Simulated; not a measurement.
A bare Fe wire along [111], 19 atoms a period, relaxed period 2.450 Å, atoms relaxed at each strain.

```json
[
 {"strain": "-0.015", "energy (meV a period)": "+45.6", "axial force (nN)": "-4.09"},
 {"strain": "+0.015", "energy (meV a period)": "+40.9", "axial force (nN)": "+3.45"}
]
```

Computed with PBE (plane waves to 420 eV, PAW). Mesh 1×1×26. Collinear spin, started with parallel moments, and moments remain. Isolated but for its images some 11 Å away. An idealised model, cut from the bulk lattice. Only distortions within the start's symmetry and period were free. No Hubbard term is applied. Fermi–Dirac width 0.05 eV. Buckling under compression is shut out by symmetry and the short period. Energies are free energies at a Fermi–Dirac width of 0.05 eV, from the unstrained cell.

Largest distance between nuclei across the axis 9.1 Å.

Q: Work out the axial stiffness dF/dε in two ways, and what it means for a modulus.

A: From the forces: (+3.45 − (-4.09))/0.030 = 251 nN. From the energies: (E₊ + E₋)/(ε² c) = 0.0865 eV/(0.015² × 2.450 Å) = 156.9 eV/Å = 251 nN. The two agree to within 1 %. A modulus needs an area, which is a convention at this size: a disc as wide as the nuclei (9.1 Å) gives 386 GPa, one 2.5 Å wider 238 GPa.
